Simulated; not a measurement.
## Contacts of Au

Plane-wave PAW runs of the program at PBE, 420 eV, without spin–orbit coupling and spin-polarised for magnetic metals alone: periodic stacks cut from bulk faces, the metal strained to the host (the strain listed is the mean of the two in-plane directions; on Ga2O3 nearly all of it lies along one of them), one local minimum each, barriers from the potential line-up. PBE gaps are too small, so electron and hole barriers sum to less than measured.

| metal face | host face | atoms; faces of host | metal; metal's strain (%) |
|---|---|---|
| (1) Au (001) | AlAs-zb (001) | 23; Al/Al | Au/Au; -2.6 |
| (2) Au (001) | C-dia (001) | 104; C/C | Au/Au; -3.9 |
| (3) Au (001) | Ga2O3-b (100) | 46; Ga/Ga | Au/Au; +2.4 |
| (4) Au (001) | MgO-rs (001) | 22; MgO/MgO | Au/Au; +2.3 |
| (5) Au (001) | ZnSe-zb (001) | 23; Zn/Zn | Au/Au; -2.5 |
| (6) Au (111) | C-dia (111) | 68; C/C | Au/Au; -0.8 |
| (7) Au (111) | Si (111) | 68; Si/Si | Au/Au; -0.5 |
| (8) Au (111) | SiO2-q (001) | 37; Si/Si | Au/Au; -1.4 |

Task: Estimate the barriers.

Result: 
```csv
metal face,host face,atoms; faces of host | metal; metal's strain (%),hole barrier (eV),electron barrier (eV)
(1) Au (001),AlAs-zb (001),23; Al/Al | Au/Au; -2.6,0.58,0.93
(2) Au (001),C-dia (001),104; C/C | Au/Au; -3.9,0.44,3.69
(3) Au (001),Ga2O3-b (100),46; Ga/Ga | Au/Au; +2.4,1.60,0.40
(4) Au (001),MgO-rs (001),22; MgO/MgO | Au/Au; +2.3,1.69,2.78
(5) Au (001),ZnSe-zb (001),23; Zn/Zn | Au/Au; -2.5,0.82,0.32
(6) Au (111),C-dia (111),68; C/C | Au/Au; -0.8,0.68,3.44
(7) Au (111),Si (111),68; Si/Si | Au/Au; -0.5,0.11,0.50
(8) Au (111),SiO2-q (001),37; Si/Si | Au/Au; -1.4,3.35,2.34
```
